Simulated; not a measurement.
Here is the system:

Host crystal: rutile TiO2, with a band gap (PBE, scalar-relativistic without spin-orbit coupling).

End structure of a O vacancy (middle of the slab) in a 2x1 cell of the 1x1 (110) surface of rutile TiO2 (cut with top plane O):

```
CELL_PARAMETERS angstrom
      5.92763     0.00000     0.00000
      0.00000     6.56689     0.00000
      0.00000     0.00000    31.50000
ATOMIC_POSITIONS crystal
  O  0.00000 0.00000 0.29869
  O  0.50000 0.00000 0.29869
  O  0.24944 0.68941 0.33493
  O  0.75056 0.68941 0.33493
  O  0.24944 0.31059 0.33493
  O  0.75056 0.31059 0.33493
  Ti 0.00000 0.50000 0.34761
  Ti 0.50000 0.50000 0.34361
  Ti 0.24979 0.00000 0.33235
  Ti 0.75021 0.00000 0.33235
  O  0.00000 0.00000 0.38096
  O  0.50000 0.00000 0.38136
  O  0.00000 0.50000 0.40428
  O  0.50000 0.50000 0.40167
  O  0.24869 0.19876 0.44672
  O  0.75131 0.19876 0.44672
  O  0.24869 0.80124 0.44672
  O  0.75131 0.80124 0.44672
  Ti 0.00000 0.00000 0.43854
  Ti 0.50000 0.00000 0.43904
  Ti 0.26941 0.50000 0.44744
  Ti 0.73059 0.50000 0.44744
  O  0.50000 0.50000 0.48902
  O  0.00000 0.00000 0.51216
  O  0.50000 0.00000 0.51229
  O  0.24318 0.69484 0.55299
  O  0.75682 0.69484 0.55299
  O  0.24318 0.30516 0.55299
  O  0.75682 0.30516 0.55299
  Ti 0.00000 0.50000 0.56553
  Ti 0.50000 0.50000 0.55992
  Ti 0.24947 0.00000 0.54811
  Ti 0.75053 0.00000 0.54811
  O  0.00000 0.00000 0.59475
  O  0.50000 0.00000 0.59424
  O  0.00000 0.50000 0.62176
  O  0.50000 0.50000 0.61847
  O  0.25049 0.18890 0.66348
  O  0.74951 0.18890 0.66348
  O  0.25049 0.81110 0.66348
  O  0.74951 0.81110 0.66348
  Ti 0.00000 0.00000 0.65181
  Ti 0.50000 0.00000 0.65146
  Ti 0.25100 0.50000 0.66844
  Ti 0.74899 0.50000 0.66844
  O  0.00000 0.50000 0.70215
  O  0.50000 0.50000 0.70219
```

Slab: 47 atoms, 12.7 Å thick at the start; k 3x3x1, smearing 0.01 eV, dipole-corrected; single point; on the structure that PBE left under its start's symmetry; spin-polarised from one start with parallel moments (other orders not tried), no spin-orbit, no U. The total moment vanished, but antiparallel local moments remained (absolute magnetization 1.59 μB a cell). The program's check for a lower electronic state was not made.

### Question
Predict the formation energy against ½ O2(g) at the same level from HSE06, at the PBE geometry and the start's symmetry.

### Answer
5.60 eV

### Question
Estimate the change of the step from the bottom to the top vacuum level, against the clean slab that HSE06, at the PBE geometry and the start's symmetry returns for this input.

### Answer
-1.01 eV
